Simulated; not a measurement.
Starting geometry of a relaxation of a model of amorphous Si24O51Mo, as a machine-learned potential (CHGNet) left it. It is a model cell: composition and starting density were chosen by hand, and all elements were melted together.

```
MoO51Si24
1.0
   10.45868     0.00000     0.00000
    0.00000    10.45868     0.00000
    0.00000     0.00000    10.45868
Si O Mo
24 51 1
Direct
  0.30226   0.46058   0.59126
  0.55647   0.10706   0.33358
  0.64835   0.97248   0.76156
  0.41863   0.09771   0.90958
  0.21245   0.23316   0.74283
  0.41288   0.69161   0.76786
  0.33424   0.83502   0.03165
  0.05989   0.89645   0.92588
  0.45903   0.84829   0.30663
  0.12730   0.42829   0.94784
  0.35873   0.30609   0.36731
  0.06649   0.62152   0.55126
  0.16458   0.10473   0.49876
  0.68705   0.91312   0.47478
  0.65713   0.52115   0.09229
  0.94662   0.95088   0.35913
  0.07221   0.76852   0.16425
  0.39217   0.35891   0.07345
  0.97001   0.65296   0.81560
  0.67365   0.70600   0.87596
  0.87789   0.33029   0.02895
  0.28652   0.83020   0.54011
  0.85832   0.09644   0.88331
  0.77835   0.10109   0.15284
  0.86295   0.01100   0.24409
  0.77996   0.05798   0.75544
  0.98658   0.83488   0.05202
  0.97518   0.59700   0.67217
  0.31326   0.32572   0.66741
  0.02780   0.79695   0.81003
  0.34951   0.56685   0.69466
  0.84170   0.88765   0.45873
  0.44036   0.80344   0.16019
  0.27434   0.43536   0.00124
  0.86863   0.25163   0.89477
  0.02415   0.37843   0.05516
  0.53336   0.06979   0.80361
  0.95457   0.62953   0.43817
  0.22036   0.75465   0.12795
  0.25346   0.98114   0.53006
  0.03512   0.06019   0.42463
  0.64229   0.65743   0.02094
  0.49949   0.24160   0.38178
  0.66055   0.06360   0.44093
  0.15727   0.49642   0.54106
  0.24330   0.21180   0.41551
  0.41599   0.97575   0.00481
  0.12455   0.32607   0.83104
  0.84392   0.24204   0.15182
  0.63126   0.11695   0.19765
  0.64058   0.89813   0.62305
  0.00912   0.62054   0.18206
  0.37460   0.43703   0.45387
  0.15131   0.75042   0.55163
  0.43628   0.23107   0.99459
  0.81837   0.65504   0.84845
  0.66486   0.86035   0.86866
  0.35834   0.78351   0.40914
  0.06645   0.56583   0.90347
  0.52048   0.44787   0.09263
  0.93993   0.39394   0.32972
  0.77876   0.04572   0.00829
  0.60384   0.82446   0.37346
  0.76955   0.44126   0.01905
  0.20760   0.91096   0.95666
  0.12104   0.16676   0.63538
  0.33447   0.33183   0.21593
  0.29158   0.12738   0.82290
  0.37127   0.72874   0.91405
  0.00032   0.03445   0.88664
  0.37341   0.80787   0.66870
  0.72209   0.54686   0.23799
  0.44065   0.00488   0.31585
  0.56608   0.65358   0.77424
  0.04191   0.84231   0.29859
  0.89480   0.54612   0.29545
```

Calculation: PBE, scalar-relativistic without spin-orbit coupling (plane waves to 420 eV, PAW). Sampling: the zone centre alone; Fermi-Dirac width 0.02 eV; no spin polarisation. The cell may change its volume, not its shape.

Neighbours within Si-Si 2.60 Å, Si-O 1.96 Å, Si-Mo 2.74 Å, O-O 1.58 Å, O-Mo 2.42 Å, Mo-Mo 3.04 Å count as bonded. Two cations that share two anions don't count as bonded, nor two that share one unless they lie closer than Si-Si 2.38 Å, Si-Mo 2.66 Å, Mo-Mo 2.95 Å.

Q: What does the relaxation do?

A: The energy falls by 4 meV/atom in 9 steps, and the largest force component goes from 1.57 to 0.021 eV/Å. The calculation finished and met its thresholds. The volume changes by -0.3 %, to 1140.0 Å³ (the energy change holds a step of up to some meV/atom where a fresh plane-wave basis is taken at the new cell). Stress components of up to 1.3 GPa stay. Mean coordination at one set of cut-offs (metal atoms count anions alone where O, N, F or Cl are present): Si 4.04 to 4.04, O 1.98 to 1.98, Mo 4.00 to 4.00. A later run seeded with moments lost them.

Q: Which 6 atoms move most, and how (Å, apart from the cell's own change and a common shift)?

A: 
| atom | dx | dy | dz |
|---|---|---|---|
| O65 | 0.03 | -0.20 | -0.26 |
| O61 | 0.08 | 0.09 | -0.28 |
| O30 | -0.23 | 0.08 | -0.03 |
| O49 | 0.20 | -0.11 | -0.03 |
| O64 | 0.08 | -0.01 | 0.21 |
| O27 | 0.04 | 0.21 | 0.01 |
